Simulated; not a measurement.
Base system: ZrSi₂ (space group Cmcm, No. 63; a = 3.704 Å, b = 14.792 Å, c = 3.679 Å). Axes: x, y, z lie along a, b, c of the conventional cell.

The values are results of PBE/PAW, no SOC, not measurements.

For the base:

| Property | Value |
|---|---|
| Shortest interatomic distance | 2.420 Å |
| Pressure | 0.0 GPa |
| Band gap | zero |

Modification: the symmetric strain tensor [-0.0064 -0.0060 -0.0059; -0.0060 -0.0076 0.0070; -0.0059 0.0070 -0.0101], atoms relaxed at fixed cell.

Q: Predict the new shortest interatomic distance.

A: The shortest interatomic distance drops by 0.029 Å (2.420 Å → 2.391 Å).

Q: How does this affect the energy relative to the base?

A: The energy goes up by 7.2 meV/atom.

Q: How does this affect the pressure?

A: The pressure (mean of the normal stresses, compression positive) goes from zero to 3.4 GPa.

Q: How does this affect the band gap?

A: The band gap stays zero.

Without a gap, meshes like the base's 13×13×13 leave anisotropic stresses uncertain by several tenths of a GPa, and small strain energies with them. No phonon test of stability was made. The final runs are not spin-polarised.
